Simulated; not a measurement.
**CaF2: thickness series**

Start from CaF2 in the fluorite structure (space group Fm-3m, No. 225).

```
CaF2
1.0
    0.00000     2.75539     2.75539
    2.75539     0.00000     2.75539
    2.75539     2.75539     0.00000
Ca F
1 2
Direct
  0.00000   0.00000   0.00000
  0.25000   0.25000   0.25000
  0.75000   0.75000   0.75000
```

Cartesian axes are those of the cell as printed.

Free-standing slabs (3 atom(s) a layer) normal to [111] with 15 Å of vacuum; in-plane cell held at bulk.

The values are results of PBE, without spin-orbit coupling, not measurements.

| change | band gap | shortest interatomic distance | thickness between the outermost nuclei | change of the spacing d23 from its bulk value of 0.795 Å |
|---|---|---|---|---|
| base | 7.14 eV | 238.6 pm | – | – |
| 1 layer | 6.18 eV | 239.5 pm | 1.64 Å | – |
| 2 layers | 6.53 eV | 235.3 pm | 4.78 Å | +1.2 % |
| 3 layers | 6.61 eV | [?] | 7.97 Å | +0.4 % |
| 4 layers | 6.66 eV | [?] | 11.14 Å | +0.4 % |
| 5 layers | 6.68 eV | 237.0 pm | 14.33 Å | +0.5 % |
| 6 layers | 6.69 eV | 237.0 pm | 17.52 Å | +0.5 % |

Q: Some entries are withheld; estimate them.

A: 
- 3 layers, shortest interatomic distance: 237.1 pm
- 4 layers, shortest interatomic distance: 236.6 pm

Stability against distortions was not tested.
